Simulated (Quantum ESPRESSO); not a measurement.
A self-consistent single point of FeO (P1, 2 atoms in the cell) with Quantum ESPRESSO.

Level of theory: Wu-Cohen GGA, GBRV 1.5 ultrasoft (PBE) pseudopotentials (plane waves; Quantum ESPRESSO 7.5).

```yaml
crystal:
  lattice:
    - [2.63075, -1.51670, 0.00000]
    - [2.63075, 1.51670, 0.00000]
    - [-1.73987, 0.00000, 2.51748]
  atoms:
    - { symbol: Fe, position: [0.00948, 0.99076, 0.00714], spin: 4.0 }
    - { symbol: O, position: [0.49052, 0.50924, 0.49286] }
```
(The spins are starting values, not results.)

Reference input (self-consistent single point, DFT, PBEsol, plane waves, GBRV 1.5 ultrasoft (PBESOL) pseudopotentials): ecutwfc = 50 Ry; ecutrho = 400 Ry; occupations = smearing; smearing = fd; degauss = 0.0073499 Ry; nspin = 2; potentials = {Fe: fe_pbesol_v1.5.uspp.F.UPF, O: o_pbesol_v1.2.uspp.F.UPF}; K_POINTS = automatic 7 7 7 0 0 0; conv_thr = 1e-10 Ry; mixing_beta = 0.3. This run's input differs from it in these lines:

```diff
@@ -20,2 +20,3 @@
  starting_magnetization(1) = 0.250,
+ input_dft = 'wc',
 /
@@ -26,4 +27,4 @@
 ATOMIC_SPECIES
-Fe    55.8450  fe_pbesol_v1.5.uspp.F.UPF
-O     15.9990  o_pbesol_v1.2.uspp.F.UPF
+Fe    55.8450  fe_pbe_v1.5.uspp.F.UPF
+O     15.9990  o_pbe_v1.2.uspp.F.UPF
 CELL_PARAMETERS angstrom
```

Output, abridged:

```
     Self-consistent Calculation

     iteration #  1     ecut=    50.00 Ry     beta= 0.30

---- Real-time Memory Report at c_bands before calling an iterative solver
           124 MiB given to the printing process from OS
            92 MiB allocation reported by mallinfo(arena+hblkhd)
------------------

     total energy              =    -282.30795068 Ry
     estimated scf accuracy    <       0.61365893 Ry

     total magnetization       =     4.09 Bohr mag/cell
     absolute magnetization    =     4.09 Bohr mag/cell

     iteration #  2     ecut=    50.00 Ry     beta= 0.30

   [... lines left out ...]
     estimated scf accuracy    <          5.3E-10 Ry

     total magnetization       =     4.00 Bohr mag/cell
     absolute magnetization    =     4.01 Bohr mag/cell

     iteration # 13     ecut=    50.00 Ry     beta= 0.30

---- Real-time Memory Report at c_bands before calling an iterative solver
           210 MiB given to the printing process from OS
           128 MiB allocation reported by mallinfo(arena+hblkhd)
------------------

     Magnetic moment per site  (integrated on atomic sphere of radius R)
     atom   1 (R=0.283)  charge= 13.3810  magn=  3.4093
     atom   2 (R=0.283)  charge=  5.6507  magn=  0.3155
     End of self-consistent calculation

     the Fermi energy is    14.2768 ev

!    total energy              =    -282.44638011 Ry
     estimated scf accuracy    <          3.0E-11 Ry
     smearing contrib. (-TS)   =      -0.00313526 Ry
     internal energy E=F+TS    =    -282.44324485 Ry

     total magnetization       =     4.00 Bohr mag/cell
     absolute magnetization    =     4.01 Bohr mag/cell

     convergence has been achieved in  13 iterations

     Forces acting on atoms (cartesian axes, Ry/au):

     atom    1 type  1   force =     0.00237379    0.00549143   -0.00369424
     atom    2 type  2   force =    -0.00237379   -0.00549143    0.00369424

     Total force =     0.009944     Total SCF correction =     0.000007

          total   stress  (Ry/bohr**3)                   (kbar)     P=      -77.35
  -0.00052286   0.00002753  -0.00004167          -76.92        4.05       -6.13
   0.00002753  -0.00047880  -0.00003825            4.05      -70.43       -5.63
  -0.00004167  -0.00003825  -0.00057583           -6.13       -5.63      -84.71

   JOB DONE.
```

The run converged in 13 iterations. Against the reference run the pressure goes from -8.59 to -7.74 GPa, the largest force goes from 0.174 to 0.181 eV/Å and the size of the net moment stays at 2.00 μB/atom.

The starting cell comes from a database of published, mostly measured structures (it also holds non-ambient and calculated ones), without a prior relaxation at this level. Its atoms were displaced at random from the sites of space group no. 12. The cell holds a single Fe atom, so the run is ferromagnetic. FeO's ground state is antiferromagnetic, which needs a larger cell and was not run here. With a pressure of about -8 GPa the cell is away from its equilibrium volume at this level.

Cost on one core of a shared machine: roughly 78 s.
